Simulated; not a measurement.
Consider Ir in the fcc (Cu type) structure (space group Fm-3m, No. 225; a = 3.872 Å; relaxed with 0.1 eV smearing). Axes: x, y, z lie along the cube axes.

Computed with PBE/PAW, without spin-orbit coupling.

Modification: uniaxial strain ε_zz = −2.00 %, all other strain components held at zero, atoms relaxed at fixed cell.

Problem. Predict the stress tensor and what it implies for the stiffness.

Solution. Stress of the strained cell less that of the base (GPa, compression positive):
```
    5.0     0.0     0.0
    0.0     5.0     0.0
    0.0     0.0    12.4
```

Then −Δσ_ii/ε with ε = -0.0200 gives secant stiffness values (nonlinear terms included at this strain): C33 ≈ 622 GPa, C13 ≈ 249 GPa and C23 ≈ 249 GPa.

As a check, the harmonic strain energy −½ V₀ Δσ:ε is 11 meV/atom; the computed energy rise is 11 meV/atom.

Stability against distortions was not tested. The final runs are not spin-polarised.
